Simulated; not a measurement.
Base system: Rh in the fcc (Cu type) structure (space group Fm-3m, No. 225; a = 3.8320 Å; relaxed with 0.1 eV smearing). Axes: x, y, z lie along the cube axes.

Level of theory: PBE, PAW, 420 eV (no spin-orbit coupling).

For the base:

```
Quantity                        Result
-----------------------------  -------
Pressure                       0.0 GPa
Shortest interatomic distance  2.710 Å
```

Perturbation: uniaxial strain ε_zz = +1.00 %, all other strain components held at zero, atoms relaxed at fixed cell.

**Question.** What happens to the pressure, shortest interatomic distance and energy relative to the base?

**Answer.** The pressure (mean of the normal stresses, compression positive) goes from zero to -2.5 GPa; the shortest interatomic distance is still 2.710 Å; the energy increases by 1.7 meV/atom.

Whether these cells are dynamically stable was not tested. The final runs are not spin-polarised.
